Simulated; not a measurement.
Effect of tensor shear ε_xz = +1.60 % on Ga2O3

Consider Ga2O3 in the corundum structure (space group R-3c, No. 167; a = 5.000 Å, c = 13.449 Å (hexagonal axes)). Axes: x lies along a and z along c of the hexagonal cell.

Perturbation: tensor shear ε_xz = +1.60 % (engineering shear γ = 0.0320); the atoms relax in the strained cell.

The values are results of PBEsol, spin-orbit coupling left out, not measurements. Γ-centred 8×8×8 mesh, Fermi–Dirac width 0.05 eV.

```tsv
quantity	base	changed	shift
volume per atom	9.71 Å³	9.70 Å³	-0.002 Å³
space group	R-3c (No. 167)	P-1 (No. 2)	–
shortest interatomic distance	1.931 Å	1.917 Å	-0.0135 Å
energy relative to the base (free energy F)	0 meV/atom	+2.5 meV/atom	+2.5 meV/atom
pressure (mean of the normal stresses, compression positive)	0.00 GPa	0.21 GPa	+0.204 GPa
band gap	2.70 eV	2.71 eV	+0.01 eV
gap character	–	indirect, k = (0.125, 0, -1/4) in the run's primitive reciprocal basis → Γ	–
smallest direct gap	2.95 eV	2.94 eV	-0.01 eV
electron mass	0.22 mₑ (at Γ)	0.22 mₑ (at Γ)	–
stress (xx, yy, zz, yz, xz, xy; compression positive)	–	(0.23, 0.15, 0.24, -0.02, -2.61, -0.53) GPa	–
```

Effective masses come from finite differences of ±0.01 Å⁻¹. No phonon test of stability was made. k-point labels follow each cell's own Brillouin zone.
